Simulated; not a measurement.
## Pulling apart hcp Ru on a (10-10) plane

A periodic column of 12 atoms of hcp Ru on a (10-10) plane, 14.1 Å high with a cross-section of 11.68 Å², is opened rigidly by δ between two planes (Ru and Ru) that lie 1.57 Å apart in the crystal; no atom relaxes. E is the energy per area over the closed crystal. It reaches 6.05 J/m² at δ = 3.5 Å and 6.099 J/m² at 7 Å, which is taken as W, the work of separation into unrelaxed faces. Rose's binding relation, made for metals, has E = W·[1 - (1 + t)·exp(-t)] with t = δ/λ, so each row gives a t, and t should be a line through zero in δ. At large t a small error in W moves t much: 1 % in W is about 0.05 at t = 3. These are PBE (plane waves to 420 eV, PAW) values and carry that method's errors. All rows share a 15×10×3 k mesh and Fermi-Dirac smearing of 0.1 eV (energies taken to zero smearing), without spin polarisation or spin-orbit coupling.

```csv
δ (Å),t,E (J/m²)
0.30,0.54,0.634
0.45,0.82,1.209
0.60,1.10,1.832
0.80,1.47,2.645
1.00,1.86,3.375
1.70,?,?
```

The 5 complete rows are fitted with a straight line, t against δ. With u = δ - 0.63, the rows have u = -0.33000, -0.18000, -0.03000, 0.17000, 0.37000. Means: u 0, t 1.158. About the means, the sum of products is 0.57930 and the sum of squares of u is 0.30800; the slope is their ratio. Least squares gives t = 1.158 + 1.881·u. Residuals (row less fit): 0.003, 0.001, -0.002, -0.008, 0.006; standard error 0.006 (degrees of freedom: 3). The slope gives λ = 0.53 Å, and the line's value at δ = 0 is -0.03, where the relation has zero. The relation's largest opening stress is W/(e·λ) = 6.099/(2.718 × 0.53) × 10 = 42 GPa; the steepest step between computed openings has 42 GPa.

**Question.** Estimate the missing t (δ = 1.70); what did the run itself give?

**Answer.** u = 1.07000, so t = 1.158 + 1.881 × 1.07000 = 3.171. The calculation gives 3.22, 0.049 above the prediction (1.8 % of the range of t in the table). The row lies outside the fitted rows, so this is an extrapolation.

 Openings of 0.15, 1.3, 2.2 and 2.8 Å were run too and aren't shown. Only series are tabulated where E rises all the way to W of 0.6 J/m² or more and the shown t lie near a line through zero, so the table doesn't show how often the relation holds.

In energy, the predicted t means E = 6.099 × [1 - (1 + 3.17)·exp(-3.17)] = 5.03 J/m², against 5.07 J/m² from the run.

Each row is one calculation, so residuals can be the form's limits or numerical noise.
